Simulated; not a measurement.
C (diamond, lowered to R-3m by the stress), PBE, rigid bands: Condition of this run: uniaxial stress along [111] of 11 GPa (compression positive) (the target of the relaxation). band gap 4.15 eV, N_c = 5.90e19 cm⁻³ and N_v = 1.88e19 cm⁻³ at 300 K, conductivity masses of 0.407 mₑ (electrons) and 0.482 mₑ (holes). Take k_BT = 0.02585 eV.

What thermal injection velocity √(2k_BT/πm) limits a ballistic channel?

8.43e6 cm/s for electrons and 7.75e6 cm/s for holes, a ratio of √(m_h/m_e) = 1.09, for dilute carriers and masses averaged over directions. Under this stress the hole mass depends strongly on direction and is lightest along [111], where holes are lighter than electrons, so the order turns round for a channel along that axis.

What built-in voltage has an abrupt junction with N_A = 1e16 and N_D = 1e18 cm⁻³, all dopants ionised?

V_bi = E_g/e − (k_BT/e) ln(N_c N_v/(N_A N_D)) = 4.15 − 0.02585 × 11.62 = 3.85 V. It follows the computed gap one for one.

A film of it is 3 nm thick. Estimate the confinement energies in an infinite well.

ħ²π²/(2m t²) = 0.376 eV·nm²/(m/mₑ × t²) gives 103 meV for electrons and 86.7 meV for holes, so the gap would widen to about 4.34 eV. Finite barriers and nonparabolic bands lower this, and with several valleys or bands the heaviest mass along the normal sets the lowest level, not this average.

Rigid, parabolic bands with the computed gap; masses take one relaxation time for all states. Spin-orbit coupling is left out. Geometry: cell and atoms relaxed with PBEsol.
